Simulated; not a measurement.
```yaml
crystal:
  lattice:
    - [0.00000, 2.84777, 2.89049]
    - [2.84777, 0.00000, 2.89049]
    - [2.84777, 2.84777, 0.00000]
  atoms:
    - { symbol: Na, position: [0.00000, 0.00000, 0.00000] }
    - { symbol: Cl, position: [0.50000, 0.50000, 0.50000] }
```

No spin polarisation.

Calculations: PBE, no spin-orbit coupling. Γ-centred 10×10×10 mesh, Fermi–Dirac width 0.05 eV.

Q: Predict the electron mass, valence-band top at Γ and gap character.

A: The electron mass is 0.40 mₑ (at Γ) and the valence-band top at Γ (three highest levels, from the VBM) is 0.00, -0.01, -0.01 eV. The gap character is direct at Γ.

The cells carry an imposed strain or load. Effective masses come from finite differences of ±0.01 Å⁻¹. Stability against distortions was not tested. The cell was made from NaCl in the rock salt structure (space group Fm-3m, No. 225) by this change: uniaxial strain ε_zz = +1.50 %.
